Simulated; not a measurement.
Consider AgCl in the rock salt structure (space group Fm-3m, No. 225).

```yaml
crystal:
  lattice:
    - [0.00000, 2.72374, 2.72374]
    - [2.72374, 0.00000, 2.72374]
    - [2.72374, 2.72374, 0.00000]
  atoms:
    - { symbol: Ag, position: [0.00000, 0.00000, 0.00000] }
    - { symbol: Cl, position: [0.50000, 0.50000, 0.50000] }
```

Cartesian axes are those of the cell as printed.

The values are results of PBEsol, no SOC, not measurements.

Before the change:

The smallest direct gap comes out as 3.03 eV and the band gap is 0.72 eV.

It is then changed as follows: compressive biaxial strain of 1.67 % in the plane normal to [111], as in epitaxy on a mismatched substrate; the out-of-plane cell vector and the atoms relax.

Task: How does this affect the ratio −ε⊥/ε∥?

Result: The ratio −ε⊥/ε∥ amounts to 1.69.

Task: What does the calculation give for the smallest direct gap after the change?

Result: The smallest direct gap increases by 0.03 eV to 3.06 eV.

Task: What does the calculation give for the band gap after the change?

Result: The band gap decreases by 0.049 eV (0.72 eV → 0.68 eV).

No phonon test of stability was made.
